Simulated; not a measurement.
Reference: ZrO₂ (Fm-3m), PBEsol, rigid bands (plane waves, PAW, scalar-relativistic); axes and stresses refer to this cell.

```
CELL_PARAMETERS angstrom
      0.00000     2.53212     2.53212
      2.53212     0.00000     2.53212
      2.53212     2.53212     0.00000
ATOMIC_POSITIONS crystal
  Zr 0.00000 0.00000 0.00000
  O  0.25000 0.25000 0.25000
  O  0.75000 0.75000 0.75000
```

The Seebeck coefficient, p-type 1e19 cm⁻³ comes out as 431 μV/K and the electron conductivity mass comes out as 0.92 mₑ. The Seebeck coefficient, n-type 1e19 cm⁻³ comes out as -352 μV/K.

**Question.** Change: spin-orbit coupling switched on. What happens to Seebeck coefficient, p-type 1e19 cm⁻³, electron conductivity mass, Seebeck coefficient, n-type 1e19 cm⁻³?

**Answer.** Seebeck coefficient, p-type 1e19 cm⁻³ moves little, to 431 μV/K; electron conductivity mass moves little, to 0.92 mₑ; Seebeck coefficient, n-type 1e19 cm⁻³ moves little, to -352 μV/K.

Masses are for dilute carriers at 300 K, harmonic means over directions unless an axis is named. Seebeck coefficients are for the stated density at 300 K, with one relaxation time for all states and whether or not that doping can be reached. Spin-orbit coupling is left out unless a row names it. 

ZrO2 (Fm-3m) is not the form stable at room temperature and pressure; it is a metastable, high-pressure, high- or low-temperature or hypothetical form.
